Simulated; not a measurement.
System: ZnSnO3 (R3c, No. 161, 10 atoms in the cell; start mp-13334). Method: r²SCAN (plane waves, PAW).

Run with plane-wave cutoff 560 eV, 8×8×8 k mesh, Fermi–Dirac smearing 0.01 eV, scalar-relativistic PAW data made under PBE.

Cell (relaxed at this level):

Space group R3c, hexagonal axes (No. 161); a = b = 5.269 Å, c = 14.017 Å, α = β = 90.00°, γ = 120.00°

```
atom  site  symmetry       x       y       z
----  ----  --------  ------  ------  ------
Zn      6a        3.  0.0000  0.0000  0.2164
Sn      6a        3.  0.0000  0.0000  0.4985
O      18b         1  0.0123  0.3097  0.0955
```
(The calculation used a cell of 10 atoms; values per cell refer to that cell.)

Q: What does this level give for the band gap?

A: 
* **band gap**: 2.01 eV

Spin–orbit coupling is not included.

Static lattice: no zero-point or thermal effects.

A start named mp-… is a Materials Project structure, which need not be a measured phase.
